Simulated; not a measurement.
Base system: MoSi$_{2}$ (space group I4/mmm, No. 139; a = 3.217 Å, c = 7.875 Å; relaxed with 0.1 eV smearing). Axes: x, y, z lie along a, b, c of the conventional cell.

Structures relaxed with PBE/PAW, no SOC.

Base:

Simulated powder pattern, Mo Kα, λ = 0.71073 Å (kinematic, ideal powder, no thermal factors, no anomalous dispersion; the 14 strongest lines at most, above 2 %, up to 2θ = 40°):

```json
[
 {"2θ (°)": "10.36", "I/Imax (%)": "28", "hkl": "(002)"},
 {"2θ (°)": "13.71", "I/Imax (%)": "55", "hkl": "(101)"},
 {"2θ (°)": "17.98", "I/Imax (%)": "69", "hkl": "(110)"},
 {"2θ (°)": "20.13", "I/Imax (%)": "100", "hkl": "(103)"},
 {"2θ (°)": "20.79", "I/Imax (%)": "23", "hkl": "(112)"},
 {"2θ (°)": "25.53", "I/Imax (%)": "25", "hkl": "(200)"},
 {"2θ (°)": "27.62", "I/Imax (%)": "16", "hkl": "(202)"},
 {"2θ (°)": "29.09", "I/Imax (%)": "21", "hkl": "(105)"},
 {"2θ (°)": "31.42", "I/Imax (%)": "6.6", "hkl": "(006)"},
 {"2θ (°)": "32.72", "I/Imax (%)": "46", "hkl": "(213)"},
 {"2θ (°)": "33.15", "I/Imax (%)": "4.2", "hkl": "(204)"},
 {"2θ (°)": "36.42", "I/Imax (%)": "8.2", "hkl": "(220)"},
 {"2θ (°)": "36.43", "I/Imax (%)": "16", "hkl": "(116)"},
 {"2θ (°)": "39.09", "I/Imax (%)": "11", "hkl": "(215)"}
]
```

The change: a pure shear with ε_xz = ε_zx = 0.0143, atoms relaxed at fixed cell.

After the change:

Simulated powder pattern, Mo Kα, λ = 0.71073 Å (kinematic, ideal powder, no thermal factors, no anomalous dispersion; the 14 strongest lines at most, above 2 %, up to 2θ = 40°):

```json
[
 {"2θ (°)": "10.36", "I/Imax (%)": "41", "hkl": "(002)"},
 {"2θ (°)": "13.57", "I/Imax (%)": "20", "hkl": "(101)"},
 {"2θ (°)": "13.71", "I/Imax (%)": "40", "hkl": "(011)"},
 {"2θ (°)": "13.85", "I/Imax (%)": "20", "hkl": "(1 0 -1)"},
 {"2θ (°)": "17.98", "I/Imax (%)": "100", "hkl": "(110)"},
 {"2θ (°)": "19.85", "I/Imax (%)": "38", "hkl": "(103)"},
 {"2θ (°)": "20.13", "I/Imax (%)": "73", "hkl": "(013)"},
 {"2θ (°)": "20.42", "I/Imax (%)": "35", "hkl": "(1 0 -3)"},
 {"2θ (°)": "20.61", "I/Imax (%)": "14", "hkl": "(112)"},
 {"2θ (°)": "25.53", "I/Imax (%)": "36", "hkl": "(020)"},
 {"2θ (°)": "32.37", "I/Imax (%)": "18", "hkl": "(213)"},
 {"2θ (°)": "32.54", "I/Imax (%)": "17", "hkl": "(123)"},
 {"2θ (°)": "32.91", "I/Imax (%)": "17", "hkl": "(1 2 -3)"},
 {"2θ (°)": "33.09", "I/Imax (%)": "16", "hkl": "(2 1 -3)"}
]
```

The indices refer to the base's conventional cell; one index is shown for lines that coincide. The space group is now C2/m (No. 12).

The cells carry an imposed strain or load. Stability against distortions was not tested. All final runs are without spin polarisation.
